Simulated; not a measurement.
```yaml
crystal:
  lattice:
    - [16.00000, 0.00000, 0.00000]
    - [0.00000, 17.00000, 0.00000]
    - [0.00000, 0.00000, 4.31338]
  atoms:
    - { symbol: Be, position: [0.40765, 0.44982, 0.99271] }
    - { symbol: O, position: [0.41546, 0.45406, 0.37755] }
    - { symbol: Be, position: [0.40765, 0.55018, 0.49271] }
    - { symbol: O, position: [0.41546, 0.54594, 0.87755] }
    - { symbol: Be, position: [0.50000, 0.39963, 0.49271] }
    - { symbol: O, position: [0.50000, 0.40812, 0.87755] }
    - { symbol: Be, position: [0.50000, 0.60037, 0.99271] }
    - { symbol: O, position: [0.50000, 0.59188, 0.37755] }
    - { symbol: Be, position: [0.59235, 0.44982, 0.99271] }
    - { symbol: O, position: [0.58454, 0.45406, 0.37755] }
    - { symbol: Be, position: [0.59235, 0.55018, 0.49271] }
    - { symbol: O, position: [0.58454, 0.54594, 0.87755] }
    - { symbol: H, position: [0.33948, 0.41278, 0.84790] }
    - { symbol: H, position: [0.37005, 0.42939, 0.51140] }
    - { symbol: H, position: [0.33948, 0.58722, 0.34790] }
    - { symbol: H, position: [0.37005, 0.57061, 0.01140] }
    - { symbol: H, position: [0.50000, 0.32556, 0.34786] }
    - { symbol: H, position: [0.50000, 0.35877, 0.01140] }
    - { symbol: H, position: [0.50000, 0.67444, 0.84786] }
    - { symbol: H, position: [0.50000, 0.64123, 0.51140] }
    - { symbol: H, position: [0.66052, 0.41278, 0.84790] }
    - { symbol: H, position: [0.62995, 0.42939, 0.51140] }
    - { symbol: H, position: [0.66052, 0.58722, 0.34790] }
    - { symbol: H, position: [0.62995, 0.57061, 0.01140] }
```

Levels: PBE (plane waves to 420 eV, PAW); r2SCAN (plane waves to 500 eV, PAW); HSE06. Unmarked values and the geometry are of the first. Mesh 1×1×8. No spin polarisation. It repeats along c; a and b span vacuum. A model structure. Only distortions within the start's symmetry and period were free. HSE06 ran on a 1×1×4 mesh and at PBE's edge points. Buckling under compression is shut out by symmetry and the short period.

Say what this body is, and give its properties.

H-capped wurtzite BeO nanowire along [0001], 12 atoms a period besides the caps. An idealised model, cut from the bulk lattice.
```
Quantity                                                                                           Value
---------------------------------------------------------  ---------------------------------------------
largest distance between nuclei across the axis                                                   5.93 Å
energy over the bulk wurtzite BeO and H2 molecule                  +747 meV per atom other than the caps
PBE gap                                                    6.38 eV, indirect, from Γ to k = 0.479 × 2π/c
electron mass along the axis (PBE)                                                               0.85 mₑ
hole mass along the axis (PBE)                                                                    2.3 mₑ
valence and conduction edges under the vacuum level (PBE)                               7.35 and 0.97 eV
r2SCAN gap at this geometry                                                                      7.10 eV
HSE06 gap at this geometry                                                                       7.77 eV
axial stiffness dF/dε                                                                              63 nN
```
